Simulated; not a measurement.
Consider GaN in the rock salt structure (space group Fm-3m, No. 225; a = 4.219 Å; a model cell).

Calculations: plane-wave PAW DFT at the PBEsol level (unnamed code 420 eV), no spin-orbit coupling.

For the base:

The smallest direct gap is 2.80 eV and the volume per atom is 9.39 Å³. The electron mass comes out as 0.47 mₑ along k, 0.18 mₑ across (at X). The width of the top valence band comes out as 4.70 eV.

One thing is altered: cell and atoms relaxed at a pressure of 7.5 GPa.

Task: Estimate the effect on the smallest direct gap, volume per atom, electron mass, width of the top valence band and mean gap deformation potential ΔEg/Δln V.

Result: The smallest direct gap rises by 0.39 eV to 3.19 eV; the volume per atom drops by 0.28 Å³, from 9.39 Å³ to 9.11 Å³; the electron mass changes from 0.47 mₑ along k, 0.18 mₑ across (at X) to 0.48 mₑ along k, 0.19 mₑ across (at X); the width of the top valence band rises by 0.07 eV, from 4.70 eV to 4.77 eV; the mean gap deformation potential ΔEg/Δln V amounts to -6.4 eV.

Load acts through the strain it causes; cell and atoms are relaxed under it. Masses are band curvatures over ±0.01 Å⁻¹ around the edge. Along k means along the line from Γ to the band edge. No phonon test of stability was made. Competing high-pressure phases were not computed. The base started in Pnma and relaxed to Fm-3m at this level. This is not the structure that GaN has at room temperature and ambient pressure.
